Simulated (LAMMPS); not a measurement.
Consider a twist boundary about [110] in Ta (bcc), boundary plane (110), in-plane axes [1-12] of one grain along [-112] of the other (0 K).

All values are model results, not measurements: machine-learned potential (static), pair style snap, file Ta06A.snap (LAMMPS).

Starting crystal:

```
Ta
1.0
    3.31626     0.00000     0.00000
    0.00000     3.31626     0.00000
    0.00000     0.00000     3.31626
Ta
2
Cartesian
  0.00000   0.00000   0.00000
  1.65813   1.65813   1.65813
```

Q: Estimate the disorientation (full cubic symmetry), the largest excess energy of an atom, the excess volume for this model.

A: disorientation (full cubic symmetry): 60.00 °; largest excess energy of an atom: 0.30 eV; excess volume: 0.03 Å.
